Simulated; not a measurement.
The complex Cu vacancy + Si on the Cu site in fcc Cu (the Cu site; Cu 2.57 Å away) and its isolated parts, neutral cells.

Method: PBE, PAW (plane waves to 420 eV). Cell and caveats: 32-site cell; 6×6×6 shifted k-points; no Hubbard U; not converged in cell size; the relaxation kept the symmetry of the starting site.

```
defect             charge  E_f, elements as references (eV)
-----------------  ------  --------------------------------
Cu vacancy              0                              1.11
Si on the Cu site       0                             -0.27
```

**Question.** Is the complex bound, and by how much?

**Answer.** The complex has E_f = 0.68 eV: 1.11 + -0.27 − (0.68) = 0.16 eV, so it is weakly bound in this cell. How far the value would shift in a larger cell wasn't tested.
